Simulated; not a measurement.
Functionals compared on H on the 1x1 (100) surface of rock-salt NbC (cut with top plane C + Nb), one in a 2x2 cell, started at the site 'bridge C-Nb (span 2.2 Å)', in the program (plane waves, PAW). The structure was relaxed with PBE; the other rows are single points on it, each with its references at the same level. Cutoff 420 eV.

Model: 33-atom slab, 6.8 Å thick at the start under the adsorbate (thin: gaps and levels are the slab's own), 5x5x1 mesh, Fermi-Dirac 0.1 eV, dipole correction, 16 atoms held, the rest relaxed; held to the start's symmetry, so lower structures may exist; no spin, no spin-orbit, no U, no dispersion correction. At the end it is bonded to Nb. In PBE this state lies 0.05 eV over the lowest of the starts that converged ('top C'). These notes are the PBE run's. Adsorption energies are against ½ H2(g). A negative adsorption energy means that the adsorbate is more stable on the surface than in its reference.

```json
[
 {"functional": "PBE", "adsorption energy (eV)": "0.35", "work function of the top face (eV)": "4.75", "change of the work function (eV)": "1.16", "rough cost of the single point": "–"},
 {"functional": "RPBE", "adsorption energy (eV)": "?", "work function of the top face (eV)": "?", "change of the work function (eV)": "?", "rough cost of the single point": "very roughly 2.7 core-minutes"}
]
```

What belongs in the gaps?


- RPBE, adsorption energy (eV): 0.41
- RPBE, work function of the top face (eV): 4.62
- RPBE, change of the work function (eV): 1.20

The program is an electronic-structure code.
